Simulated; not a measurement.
The reference is NbN in the rock salt structure (space group Fm-3m, No. 225; a = 4.412 Å; relaxed with 0.1 eV smearing). Axes: x, y, z lie along the cube axes.

All numbers come from plane-wave PAW DFT at the r2SCAN level (unnamed code 500 eV), no spin-orbit coupling, earlier PAW set.

A first run, uniaxial strain ε_yy = −1.57 %, gives secant values C11 ≈ 750 GPa and C12 ≈ 150 GPa from its stress. A second run applies uniaxial stress, 2 GPa compression along z.

Question: What does linear elasticity predict for Young's modulus in the second run, and what does the run give?

Answer: Linear elasticity: (C11 − C12)(C11 + 2 C12)/(C11 + C12) = 700 GPa. The run gives 650 GPa; any difference comes from nonlinear terms at these strains and numerical noise.

Beyond what the load breaks, stability against distortions was not tested. The final runs are not spin-polarised.
